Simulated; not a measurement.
A stack in vacuum: 2 layers of GaSe, twisted by 21.8°.

These are PBE+D3(BJ) (plane waves to 420 eV, PAW) values and carry that method's errors. Scalar-relativistic, without spin–orbit coupling; PBE gaps are too small against experiment. Its k-point mesh 3×3×1, Fermi–Dirac width 0.01 eV. A dipole correction is on.

**Question.** Predict its spacing, binding and gap.

**Answer.** gap between facing atomic planes: 3.41 Å
step of the vacuum level across the stack (top less bottom): 0.00 eV
interaction energy of the frozen layers: -15.6 meV/Å²
interaction energy without the D3 term at this geometry: +3.0 meV/Å²
PBE gap over the mesh and listed points off it: 1.58 eV
valence and conduction edges under the vacuum level of the lower face: 5.51 and 3.94 eV
